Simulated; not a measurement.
**A worked fit of the energy against the vacuum, with one run withheld: a (100) slab of ZnS (cut from a parent of space group no. 186; 12 atoms in the cell)**

```
CELL_PARAMETERS angstrom
      3.80090     0.00000     0.00000
      0.00000     6.22870     0.00000
      0.00000     0.00000    37.68062
ATOMIC_POSITIONS crystal
  Zn 0.25000 0.00000 0.39808
  Zn 0.75000 0.50000 0.42720
  S  0.25000 0.37500 0.39808
  S  0.75000 0.87500 0.42720
  Zn 0.75000 0.00000 0.48544
  Zn 0.25000 0.50000 0.51456
  S  0.75000 0.37500 0.48544
  S  0.25000 0.87500 0.51456
  Zn 0.25000 0.00000 0.57280
  Zn 0.75000 0.50000 0.60192
  S  0.25000 0.37500 0.57280
  S  0.75000 0.87500 0.60192
```

Method of the run: PBEsol, default PAW files made with PBE (plane waves).

Base settings: basis.ecutwfc = 420 eV; kpoints.mp_grid.grid = 5 3 1; hamiltonian.xc = pbesol; hamiltonian.pseudopotentials = {kind: paw} (the program's default PAW files); scf.occupations.method = fermi_dirac; scf.occupations.width = 0.02 eV.

The last step of the ladder, which sets the zero, is vacuum between outermost atoms (Å) = 30.0.

The starting cell has typed, rounded lattice constants, without a prior relaxation at this level. The slab is cut from that crystal, and its faces are unrelaxed. Its lattice was rescaled by up to half a per cent. Spin polarisation is off, though cut faces can carry moments; a gap of a slab can lie between surface states. Forces in the cell shown exceed 1 eV/Å.

The differences are negative here: closer images bind.

An empirical form: the interaction of two facing surfaces decays exponentially with the gap, by the tails of the wave functions or, on ionic faces, by the in-plane pattern of charges: ln|ΔF| = a + b·d. One k-point is taken across the vacuum.

| vacuum (Å) | size of F less the last step's (meV/atom) | ln of it |
|---|---|---|
| 3.0 | 49.31 | 3.898 |
| 4.0 | ? | ? |
| 5.0 | 3.80 | 1.335 |
| 6.0 | 1.23 | 0.207 |
| 7.0 | 0.43 | -0.844 |

Q: Fit the line to the 4 rows given and predict the withheld one.

A: Means: x̄ = 5.2500, ȳ = 1.1490. Σ(x − x̄)(y − ȳ) = -10.43 and Σ(x − x̄)² = 8.750, so b = -1.192 and a = ȳ − b·x̄ = 7.4070; the decay length is 0.84 Å. The largest residual of the fitted rows is 0.11. At x = 4.0 the line gives 2.639, that is 14.0 meV/atom. The run gave 13.93 meV/atom, a miss of 0.07 meV/atom (1 %). The table is a window of a longer ladder. The rows were chosen because the form fits them, the withheld one included, so this shows the method and is no test of the form.

Left out of this page: 7 runs of the series outside the window shown, repeating another row's setting, or not comparable.

Keys are those of the program.
